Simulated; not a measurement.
**What tensor shear ε_yz = +2.64 % does to NbSb2**

Start from NbSb2 (space group C2/m, No. 12).

```xyz
6
Lattice="5.1141 -1.8073 0.0000 5.1141 1.8073 0.0000 -4.1585 0.0000 7.1955" Properties=species:S:1:pos:R:3 pbc="T T T"
Nb     5.3094     0.0000     5.8302
Nb     0.7603     0.0000     1.3653
Sb     2.3970     0.0000     6.3820
Sb     3.6727     0.0000     0.8135
Sb    -0.7075     0.0000     3.8528
Sb     6.7772     0.0000     3.3426
```

Cartesian axes are those of the cell as printed.

Perturbation: a pure shear with ε_yz = ε_zy = 0.0264, atoms relaxed at fixed cell.

Calculations: PBEsol/PAW, spin-orbit coupling left out. Γ-centred 14×14×7 mesh, Fermi–Dirac width 0.05 eV.

The volume per atom hardly moves (from 22.17 Å³ to 22.15 Å³) and the shortest interatomic distance falls by 0.0155 Å to 2.775 Å. The energy increases by 20 meV/atom and the band gap stays zero. The largest internal atomic displacement comes out as 0.026 Å and the stress (xx, yy, zz, yz, xz, xy; compression positive) comes out as (0.2, 0.4, 0.5, -5.5, 0.1, -0.5) GPa (rough).

Without a gap, meshes like the base's 14×14×7 leave anisotropic stresses uncertain by several tenths of a GPa, and small strain energies with them. Spin-orbit coupling, missing from the scalar runs, can matter with Sb. The cells carry an imposed strain or load. Stability against distortions was not tested. All final runs are without spin polarisation. NbSb2 is a semimetal: its filled and empty bands overlap in energy, so the zero gap is expected.
